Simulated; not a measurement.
Defect migration in LaNbO4 (C2/c): interstitial Li, charge state +1. Method: PBE, PAW (plane waves to 420 eV).

Settings: 96 host sites, the relaxed PBE lattice, the Γ point alone, smearing 0.01 eV, spin-restricted, no image-charge correction. Energies are static. Spin-orbit coupling is left out. The charge state is imposed; whether it is stable for some Fermi level was not computed. Sites that were not tried may lie lower.

Barriers: single points on a 2×2×2 k-point mesh shifted by half a step at the bands' geometries.

The step: a direct jump of one Li atom. Atoms about the jump, Cartesian Å from the middle of the jump, before and after:

```json
[
 {"atom": "Li1", "x0": "0.99", "y0": "-0.89", "z0": "0.92", "x1": "-0.99", "y1": "0.89", "z1": "-0.92"},
 {"atom": "O2", "x0": "-0.39", "y0": "0.56", "z0": "1.30", "x1": "-0.54", "y1": "0.54", "z1": "1.31"},
 {"atom": "O3", "x0": "0.54", "y0": "-0.54", "z0": "-1.31", "x1": "0.39", "y1": "-0.56", "z1": "-1.30"},
 {"atom": "O4", "x0": "-2.49", "y0": "-0.45", "z0": "-0.58", "x1": "-2.37", "y1": "-0.56", "z1": "-0.56"},
 {"atom": "O5", "x0": "2.37", "y0": "0.56", "z0": "0.56", "x1": "2.49", "y1": "0.45", "z1": "0.58"},
 {"atom": "Nb6", "x0": "-1.01", "y0": "-1.52", "z0": "-0.97", "x1": "-0.99", "y1": "-1.78", "z1": "-0.93"},
 {"atom": "Nb7", "x0": "0.99", "y0": "1.78", "z0": "0.93", "x1": "1.01", "y1": "1.52", "z1": "0.97"},
 {"atom": "O8", "x0": "-0.47", "y0": "-2.31", "z0": "0.68", "x1": "-0.63", "y1": "-2.59", "z1": "0.74"},
 {"atom": "O9", "x0": "0.63", "y0": "2.59", "z0": "-0.74", "x1": "0.47", "y1": "2.31", "z1": "-0.68"},
 {"atom": "La10", "x0": "-2.79", "y0": "1.47", "z0": "1.02", "x1": "-2.92", "y1": "1.49", "z1": "1.20"},
 {"atom": "La11", "x0": "2.92", "y0": "-1.49", "z0": "-1.20", "x1": "2.79", "y1": "-1.47", "z1": "-1.02"},
 {"atom": "La12", "x0": "-0.93", "y0": "-1.49", "z0": "3.05", "x1": "-0.85", "y1": "-1.47", "z1": "2.94"},
 {"atom": "La13", "x0": "0.85", "y0": "1.47", "z0": "-2.94", "x1": "0.93", "y1": "1.49", "z1": "-3.05"}
]
```

Q: Give the saddle-point geometry and the barrier.

A: 
```csv
atom,x,y,z
Li1,-0.01,-0.01,0.01
O2,-0.41,0.78,1.54
O3,0.40,-0.78,-1.53
O4,-2.28,-0.55,-0.58
O5,2.27,0.55,0.58
Nb6,-1.09,-1.90,-1.05
Nb7,1.08,1.89,1.05
O8,-0.50,-2.41,0.69
O9,0.49,2.41,-0.68
La10,-2.79,1.51,1.09
La11,2.78,-1.51,-1.09
La12,-0.82,-1.43,2.99
La13,0.81,1.43,-2.98
```
It lies 1.32 eV above the start and 1.32 eV above the end. The saddle point's order was not checked, and it lies on a symmetry element of the cell, where a band can be held.
